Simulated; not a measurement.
Cell and atoms of amorphous Si28C16N24H8:

```xyz
76
Lattice="9.8293 0.0000 0.0000 0.0000 9.8293 0.0000 0.0000 0.0000 9.8293" Properties=species:S:1:pos:R:3 pbc="T T T"
Si     9.1308     7.6975     9.6844
Si     9.7447     2.8411     5.9464
Si     2.3608     4.4117     5.8158
Si     4.6264     2.2553     3.1383
Si     7.3217     8.7944     4.7893
Si     1.0067     7.3048     1.7917
Si     6.5157     3.5624     6.9120
Si     6.9261     3.4749     2.6450
Si     6.6059     5.4615     9.6257
Si     6.5100     0.7401     8.3184
Si     0.0296     7.3624     4.7275
Si     3.1465     1.7521     4.8556
Si     9.0293     0.5493     3.6527
Si     7.4468     6.0805     6.0122
Si     2.8398     5.1913     8.8676
Si     4.9954     5.1769     4.4809
Si     2.8386     8.3293     4.0423
Si     8.8422     0.9295     9.1255
Si     8.9466     3.3219     1.1092
Si     4.8347     8.6412     2.6126
Si     3.9676     2.5703     7.7053
Si     0.3629     5.9665     7.4104
Si     9.5741     5.0053     3.8650
Si     1.7040     0.5529     2.4457
Si     4.9887     9.3030     9.7057
Si     0.3134     2.7198     8.3310
Si     6.5359     8.1506     7.8160
Si     0.9746     8.4407     7.7726
C      5.2867     7.5913     1.0336
C      3.4331     9.8155     8.6965
C      4.4018     4.2629     8.4561
C      1.6411     6.3569     0.1347
C      2.7321     8.9256     7.9430
C      6.6370     8.9231     3.1116
C      3.2357     1.3998     9.0124
C      3.5191     1.1953     1.6980
C      7.7804     6.6048     8.6911
C      1.5313     1.3378     4.1844
C      3.2779     1.9463     0.4494
C      9.0656     1.4544     1.0378
C      0.3763     3.8945     9.7408
C      1.5259     4.7665     0.2929
C      7.1464     0.5458     3.5695
C      6.4251     1.6387     2.8116
N      5.3730     3.9297     3.2775
N      0.7369     6.9087     8.9024
N      8.3715     5.8232     7.5378
N      0.6612     6.4003     3.2508
N      3.3794     5.2619     4.8394
N      6.1925     4.8917     5.8145
N      5.6496     6.3993     0.8721
N      7.1573     3.8941     0.8070
N      6.8988     7.7596     6.1299
N      7.9842     2.8223     6.1798
N      9.0569     8.8313     4.4378
N      1.8608     5.0613     7.3920
N      3.0287     2.7844     6.2556
N      0.2633     1.5297     4.7403
N      8.6610     3.9671     2.7901
N      0.5979     7.3953     6.3978
N      8.5824     6.1016     4.7592
N      5.6361     2.0540     7.3254
N      1.8590     8.6487     2.4762
N      0.6848     4.2022     5.1496
N      5.7757     4.4990     8.4338
N      9.5234     9.1806     8.7183
N      4.2957     0.0322     1.4450
N      9.7913     0.8053     2.0691
H      6.4047     1.2389     1.7765
H      1.9058     4.5657     1.3055
H      3.1716     3.0257     0.5383
H      3.2900     8.0097     7.6810
H      7.6758     1.8504     6.0105
H      7.2708     8.4639     2.3322
H      6.6712     3.1805     0.2440
H      5.5328     6.4536     3.9101
```

Computed with PBE, scalar-relativistic without spin-orbit coupling (plane waves to 420 eV, PAW). In the spin-polarised cell the level spacing at the Fermi energy can part levels of unlike spin.

Preparation: random packing, a CHGNet melt and quench, and a DFT relaxation. N atoms were pushed apart under 1.9 Å during the dynamics, to hinder bonds among them. The hot cell started wider than the set density and was brought back towards it in steps. It is the lowest in DFT energy of 2 quenches. It is a model cell: composition and starting density were chosen by hand, and all elements were melted together. No dispersion term was used. Its density started from a set value of 2.31 and ended at 2.31 g/cm³. Cooling (nominally 760 K/ps over its main leg) ran many orders faster than in experiment, which tends to leave more defects and strain. One small periodic cell is one sample of the glass; other quenches scatter about these values. The volume was held where the preparation left it, at a PBE pressure of -3.3 GPa (tension). Stress components on the final sampling reach 4.1 GPa. On a 2×2×2 Γ-centred mesh force components of up to 0.25 eV/Å stay, since the relaxation ran on the zone centre alone.

Neighbours within Si-Si 2.60 Å, Si-C 2.19 Å, Si-N 2.12 Å, Si-H 1.70 Å, C-C 1.78 Å, C-N 1.70 Å, C-H 1.32 Å, N-N 1.70 Å, N-H 1.26 Å, H-H 0.90 Å count as bonded. Two cations that share two anions don't count as bonded, nor two that share one unless they lie closer than Si-Si 2.38 Å, Si-C 2.00 Å, C-C 1.63 Å.

Give the coordination numbers, mean bond lengths and angles.


```json
{
  "Mean coordination of Si": "3.75 (1 with 2, 5 with 3, 22 with 4)",
  "Mean coordination of C": "3.44 (9 with 3, 7 with 4)",
  "Mean coordination of N": "3.00 (2 with 2, 20 with 3, 2 with 4)",
  "Mean coordination of H": "1.00 (8 with 1)",
  "Mean Si-N bond": "1.786 Å (spread 0.059 Å, 63 counted)",
  "Mean Si-C bond": "1.929 Å (spread 0.094 Å, 27 counted)",
  "Mean C-C bond": "1.487 Å (spread 0.084 Å, 8 counted)",
  "Mean Si-Si bond": "2.419 Å (spread 0.057 Å, 7 counted)",
  "Bond angle at Si": "mean 108.8°, spread 16.6°",
  "Bond angle at C": "mean 112.6°, spread 17.5°",
  "Bond angle at N": "mean 117.5°, spread 15.7°"
}
```
